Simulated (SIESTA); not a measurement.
Input and output of a relaxation of the atoms for CaPb₃ (P4mm, 4 atoms in the cell) (SIESTA).

Method: SIESTA with LDA PW92, numerical atomic orbitals DZP, PseudoDojo LDA standard norm-conserving potentials (rewritten from UPF to PSML).

The change in words: one atom moved by 0.15 angstrom; MD.TypeOfRun: default → FIRE; MD.Steps: default → 40; MD.MaxForceTol: default → 0.02 eV/Ang. Reference geometry:
```yaml
crystal:
  lattice:
    - [4.90277, 0.00000, 0.00000]
    - [0.00000, 4.90277, 0.00000]
    - [0.00000, 0.00000, 4.90277]
  atoms:
    - { symbol: Ca, position: [0.00000, 0.00000, 0.00000] }
    - { symbol: Pb, position: [0.00000, 0.50000, 0.50000] }
    - { symbol: Pb, position: [0.50000, 0.00000, 0.50000] }
    - { symbol: Pb, position: [0.50000, 0.50000, 0.00000] }
```

Reference input (self-consistent single point, DFT, LDA PW92, numerical atomic orbitals DZP, PseudoDojo LDA standard norm-conserving potentials (rewritten from UPF to PSML)): XC.functional = LDA; XC.authors = PW92; potentials = PseudoDojo LDA standard; PAO.BasisSize = DZP; PAO.EnergyShift = 0.01 Ry; MeshCutoff = 350 Ry; kgrid.MonkhorstPack = 5 5 5; OccupationFunction = MP; OccupationMPOrder = 0; ElectronicTemperature = 100 meV; MaxSCFIterations = 150; SCF.Mixer.Method = Pulay. This run's input differs from it in these lines:

```diff
@@ -18,3 +18,3 @@
 %block AtomicCoordinatesAndAtomicSpecies
-     0.000000000    0.000000000    0.000000000  1
+     0.000000000    0.000000000    0.150000156  1
      0.000000000    2.451383500    2.451383500  2
@@ -44,2 +44,5 @@
 Diag.ParallelOverK           true
+MD.TypeOfRun                 FIRE
+MD.Steps                     40
+MD.MaxForceTol               0.02 eV/Ang
 WriteForces                  true
```

Output (repeated stretches shortened):

```
        iscf     Eharris(eV)        E_KS(eV)     FreeEng(eV)     dDmax    Ef(eV) dHmax(eV)
   scf:    1    -6780.710192    -6784.291043    -6784.321965  1.881643 -3.347705  3.117870
   scf:    2    -6784.624315    -6784.459725    -6784.490866  0.032722 -3.366066  2.717845
   scf:    3    -6785.225406    -6784.903841    -6784.934453  0.157367 -3.467844  0.330930
   scf:    4    -6784.902755    -6784.903885    -6784.934139  0.017250 -3.467969  0.176010
   scf:    5    -6784.906872    -6784.905491    -6784.935827  0.006839 -3.461162  0.073699
   scf:    6    -6784.905925    -6784.905777    -6784.936180  0.004999 -3.454275  0.018665
   scf:    7    -6784.905799    -6784.905788    -6784.936188  0.000341 -3.453520  0.013054
   scf:    8    -6784.905770    -6784.905780    -6784.936185  0.000415 -3.453477  0.013367
   scf:    9    -6784.905822    -6784.905802    -6784.936196  0.000845 -3.454346  0.000459
   scf:   10    -6784.905802    -6784.905802    -6784.936196  0.000020 -3.454356  0.000381
SCF Convergence by DM+H criterion
max |DM_out - DM_in|         :     0.0000198912
max |H_out - H_in|      (eV) :     0.0003807850
SCF cycle converged after 10 iterations

Using DM_out to compute the final energy and forces

siesta: E_KS(eV) =            -6784.9058

siesta: E_KS - E_eggbox =     -6784.9058

siesta: Atomic forces (eV/Ang):
     1   -0.000000    0.000000   -0.651695
     2   -0.000000   -0.000000    0.359699
     3    0.000000    0.000000    0.359699
     4    0.000000   -0.000000   -0.067611
   Tot   -0.000000    0.000000    0.000092
   Max    0.651695
   Res    0.239451    sqrt( Sum f_i^2 / 3N )
   Max    0.651695    constrained

Stress tensor Voigt[x,y,z,yz,xz,xy] (kbar):      -23.39      -23.39      -21.84       -0.00        0.00        0.00
(Free)E + p*V (eV/cell)    -6783.2540
   [... lines left out ...]
outcell: Cell volume (Ang**3)        :    117.8484
        iscf     Eharris(eV)        E_KS(eV)     FreeEng(eV)     dDmax    Ef(eV) dHmax(eV)
siesta: FreeEng =     -6785.002965
   [... lines left out ...]
siesta:    -0.014927    0.000000   -0.000000
siesta:     0.000000   -0.014927    0.000000
siesta:    -0.000000    0.000000   -0.015665

siesta: Cell volume =        117.848420 Ang**3

siesta: Pressure (static):
siesta:                Solid            Molecule  Units
siesta:           0.00016526          0.00016656  Ry/Bohr**3
siesta:           0.01517341          0.01529291  eV/Ang**3
siesta:          24.31048789         24.50194611  kBar
```

The run converged with the cell held fixed. The atoms didn't return to the cubic sites: they ended in a distorted polar structure (z of Ca 0.022, of the Pb atoms 0.518, 0.518 and -0.029, in fractions of the cell), whose free energy lies below the -6784.9851 eV of the undistorted reference. This holds for the 5 × 5 × 5 k-mesh and 100 meV smearing used here; a denser mesh wasn't tried, so the distortion may be an artefact of these settings.

Summary of the result:
```
Quantity                                      Value
------------------------------------  -------------
Free energy E − TS                    -6785.0030 eV
Fermi level (on the code's own zero)       -3.43 eV
Pressure                                   2.43 GPa
Largest force (vector length)            0.019 eV/Å
Relaxation steps                                 23
```

The starting cell comes from a database of computed structures (which also holds hypothetical and non-ambient phases and stackings), without a prior relaxation at this level. Its lattice was rescaled by up to half a per cent. For this run, on top of that: one atom moved by 0.15 angstrom. Values carry the incompleteness of an atom-centred basis.

Cost on one core of a shared machine: roughly 7 min.
